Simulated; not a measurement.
## Response to strain in ZrB2

Consider ZrB2 (space group P6/mmm, No. 191; a = 3.155 Å, c = 3.506 Å; relaxed with 0.1 eV smearing).

Strains are applied to the cell and any free atomic positions relax.

The values are results of DFT with PBEsol, PAW potentials and a 420 eV plane-wave cutoff, scalar-relativistic without spin-orbit coupling, not measurements.

Candidates:
(a) isotropic strain −1.50 %
(b) isotropic strain −2.00 %
(c) isotropic strain −1.00 %
(d) isotropic strain +3.00 %

Notes on the quantities. energy relative to the base: free energy F.

**Question.** Order them by energy relative to the base, highest first.

**Answer.** (d) isotropic strain +3.00 % (+59 meV/atom), (b) isotropic strain −2.00 % (+30 meV/atom), (a) isotropic strain −1.50 % (+17 meV/atom), (c) isotropic strain −1.00 % (+7.3 meV/atom)

No phonon test of stability was made. All final runs are without spin polarisation.
